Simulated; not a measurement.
```
CELL_PARAMETERS angstrom
      3.09191     0.00000     0.00000
     -1.54595     2.67767     0.00000
      0.00000     0.00000    31.19933
ATOMIC_POSITIONS crystal
  Al 0.33333 0.66667 0.99870
  N  0.33333 0.66667 0.05971
  Al 0.66667 0.33333 0.07982
  N  0.66667 0.33333 0.14080
  Al 0.33333 0.66667 0.16091
  N  0.33333 0.66667 0.22188
  Al 0.66667 0.33333 0.24199
  N  0.66667 0.33333 0.30296
  Al 0.33333 0.66667 0.32308
  N  0.33333 0.66667 0.38405
  Al 0.66667 0.33333 0.40409
  N  0.66667 0.33333 0.46500
  Ga 0.33333 0.66667 0.48784
  N  0.33333 0.66667 0.55086
  Ga 0.66667 0.33333 0.57336
  N  0.66667 0.33333 0.63640
  Ga 0.33333 0.66667 0.65890
  N  0.33333 0.66667 0.72195
  Ga 0.66667 0.33333 0.74445
  N  0.66667 0.33333 0.80750
  Ga 0.33333 0.66667 0.83000
  N  0.33333 0.66667 0.89303
  Ga 0.66667 0.33333 0.91563
  N  0.66667 0.33333 0.97894
```

Values marked by level come from PBE (plane waves to 420 eV, PAW); r2SCAN (plane waves to 500 eV, PAW); HSE06 (plane waves to 420 eV, PAW); HSE06 with spin-orbit coupling (plane waves to 420 eV, PAW). Geometries and values that name no level are of the first. Values not marked SOC have no spin–orbit coupling; PBE gaps are too small against experiment. Its k-point mesh 9×9×1, Fermi–Dirac width 0.01 eV. HSE06 ran on meshes of its own (6×6×1, 9×9×4); its edges and gaps are taken over the mesh and over extra points off it, mostly where PBE has its edges.

Question: This cell holds two materials in layers. Name them, and give its gap and band alignment.

Answer: A (0001) superlattice of 6 layers of AlN and 6 of GaN (both in the wurtzite type), in-plane lattice that of SiC; the cell holds Al6N12Ga6. Offsets are the edge of GaN less that of AlN.
The strain of bulk AlN held on this lattice, in plane and along the normal comes out as -1.22 %, then +0.65 %. The strain of bulk GaN held on this lattice, in plane and along the normal is -3.92 %, then +1.81 %, the PBE gap of the superlattice over the mesh and listed points off it is 2.02 eV and the slope of the mean potential energy in AlN comes out as +4.8 MV/cm × e. The slope of the mean potential energy in GaN is -4.2 MV/cm × e and the HSE06 gap of the superlattice over the mesh and listed points off it comes out as 3.26 eV. The r2SCAN gap of the superlattice over the mesh and listed points off it comes out as 2.43 eV, the HSE06+SOC gap of the superlattice over the mesh and listed points off it is 3.25 eV and the valence offset, GaN less AlN (PBE) comes out as +0.85 eV. The conduction offset, GaN less AlN (PBE) is -1.64 eV and the alignment (PBE) comes out as type I (straddling). The valence offset, GaN less AlN (HSE06 edges on the PBE line-up) is +0.93 eV, the conduction offset, GaN less AlN (HSE06 edges on the PBE line-up) comes out as -1.65 eV and the alignment (HSE06 edges on the PBE line-up) comes out as type I (straddling).
